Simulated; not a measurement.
Starting structure for Au on the 1x1 (0001) surface of hcp Ti, one in a 2x2 cell, started at the site 'hollow Ti-Ti-Ti'.

```xyz
17
Lattice="5.8773 0.0000 0.0000 -2.9386 5.0899 0.0000 0.0000 0.0000 26.0000" Properties=species:S:1:pos:R:3 pbc="T T T"
Ti     1.4693     0.8483     9.6168
Ti     0.0000     3.3932     9.6168
Ti     4.4080     0.8483     9.6168
Ti     2.9386     3.3932     9.6168
Ti     0.0000     1.6966    11.7793
Ti    -1.4693     4.2416    11.7793
Ti     2.9386     1.6966    11.7793
Ti     1.4693     4.2416    11.7793
Ti     1.4693     0.8483    14.2207
Ti     0.0000     3.3932    14.2207
Ti     4.4080     0.8483    14.2207
Ti     2.9386     3.3932    14.2207
Ti     0.0000     1.6966    16.3832
Ti    -1.4693     4.2416    16.3832
Ti     2.9386     1.6966    16.3832
Ti     1.4693     4.2416    16.3832
Au    -1.4693     2.5449    18.9032
```

These are PBE (plane waves to 420 eV, PAW) values and carry that method's errors.

Model: 17-atom slab, 6.8 Å thick at the start under the adsorbate (thin: gaps and levels are the slab's own), 6x6x1 mesh, Fermi-Dirac 0.1 eV, dipole correction, 8 atoms held, the rest relaxed; start symmetry kept, larger cells not searched; no spin, no spin-orbit, no U, no dispersion correction. Held atoms (counted from 1): 1, 2, 3, 4, 5, 6, 7, 8.

**Question.** Which atoms move most when this structure relaxes, how far, and what energy is gained?

**Answer.** the energy falls by 0.72 eV. At the end it is bonded to 3 Ti. In PBE it is, or lies within 0.03 eV of, the lowest of the starts that converged. Moves over a fifth of the largest (Å, atoms counted from 1):

```
atom    Δx    Δy     Δz
----  ----  ----  -----
Au17  0.00  0.00  -0.53
```

Path of the relaxation:

```json
[
 {"step": "1", "E − E_final (eV)": "0.716", "largest force component (eV/Å)": "2.041"},
 {"step": "2", "E − E_final (eV)": "0.263", "largest force component (eV/Å)": "1.526"},
 {"step": "3", "E − E_final (eV)": "0.041", "largest force component (eV/Å)": "0.413"},
 {"step": "4", "E − E_final (eV)": "0.010", "largest force component (eV/Å)": "0.250"},
 {"step": "5", "E − E_final (eV)": "0.000", "largest force component (eV/Å)": "0.022"},
 {"step": "6", "E − E_final (eV)": "0.000", "largest force component (eV/Å)": "0.022"}
]
```
